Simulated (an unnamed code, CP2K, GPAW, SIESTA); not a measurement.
## CuGaSe2 (P1, 8 atoms in the cell) computed with different codes at matched settings

Self-consistent single point, at a second geometry (atoms moved at random). First geometry:

```
CuGaSe2
1.0
   -2.82940     2.82940     5.55794
    2.82940    -2.82940     5.55794
    2.82940     2.82940    -5.55794
Ga Cu Se
2 2 4
Direct
  0.50000   0.50000   0.00000
  0.25000   0.75000   0.50000
  0.00000   0.00000   0.00000
  0.75000   0.25000   0.50000
  0.87500   0.87500   0.50000
  0.12500   0.62500   0.00000
  0.37500   0.37500   0.50000
  0.62500   0.12500   0.00000
```

Second geometry:
```
CELL_PARAMETERS angstrom
     -2.82940     2.82940     5.55794
      2.82940    -2.82940     5.55794
      2.82940     2.82940    -5.55794
ATOMIC_POSITIONS crystal
  Ga 0.49498 0.50575 0.99337
  Ga 0.25119 0.74677 0.49589
  Cu 0.00501 0.00504 0.01237
  Cu 0.75730 0.25740 0.50930
  Se 0.87818 0.88439 0.50945
  Se 0.12681 0.63051 0.00721
  Se 0.37376 0.36491 0.49325
  Se 0.61277 0.10523 0.97916
```

Shared settings, as the unnamed code writes them: kpoints.mp_grid.grid = 3 3 3; scf.occupations.method = fermi_dirac; scf.occupations.width = 0.05 eV. Potentials and cutoffs stand in the table.

```tsv
code	model	ΔF from the first geometry (meV/atom)	pressure (GPa)	largest force (eV/Å)	cutoff
unnamed code	PBE, default PAW files	14.6	1.49	1.383	default
SIESTA	GGA PBE, numerical atomic orbitals DZP, PseudoDojo PBE standard norm-conserving potentials (rewritten from UPF to PSML)	15.1	3.44	1.557	grid 350 Ry
GPAW	PBE, GPAW PAW datasets PBE (gpaw-data 1.0.1)	15.6	2.09	1.498	850 eV
CP2K	PBE, GPW, DZVP-MOLOPT-SR-GTH basis, GTH-PBE potentials (GTH_POTENTIALS)	15.5	2.50	1.424	grid 600 Ry
```

Size of the force on each atom (eV/Å): Sizes of forces hide their directions.

```json
[
 {"code": "unnamed code", "Ga1": "0.661", "Ga2": "0.750", "Cu3": "0.288", "Cu4": "0.161", "Se5": "0.242", "Se6": "0.631", "Se7": "0.417", "Se8": "1.383"},
 {"code": "SIESTA", "Ga1": "0.767", "Ga2": "0.873", "Cu3": "0.385", "Cu4": "0.224", "Se5": "0.200", "Se6": "0.739", "Se7": "0.549", "Se8": "1.557"},
 {"code": "GPAW", "Ga1": "0.721", "Ga2": "0.839", "Cu3": "0.301", "Cu4": "0.169", "Se5": "0.239", "Se6": "0.686", "Se7": "0.456", "Se8": "1.498"},
 {"code": "CP2K", "Ga1": "0.673", "Ga2": "0.826", "Cu3": "0.330", "Cu4": "0.185", "Se5": "0.281", "Se6": "0.611", "Se7": "0.435", "Se8": "1.424"}
]
```

On the unnamed code's run: spin polarisation is off.

The spread over the programs that give each value: ΔF from the first geometry within 1.0 meV/atom; pressure within 1.95 GPa; largest force within 0.174 eV/Å.

SIESTA and CP2K use small atom-centred bases, whose incompleteness enters pressures, forces and empty levels differently from a plane-wave cutoff. The unnamed code's pressure is given at a fixed set of plane waves, as the other plane-wave codes print theirs; with its correction for the finite basis it is 1.52 GPa. In the pressure, SIESTA (by 1.65) lies more than 1 GPa from the median of the plane-wave programs. In the force vectors, SIESTA (by 0.172) lies more than 0.08 eV/Å from the median of the plane-wave programs.

The shared mesh is coarse (it stands for a supercell whose shortest vector is 17 Å), so the values are not converged in it.

The starting cell has typed, rounded lattice constants, without a prior relaxation at this level. Its lattice was rescaled by a random factor within 2.5 % of one. For this run, on top of that: atoms moved at random.

Keys are those of the unnamed code.
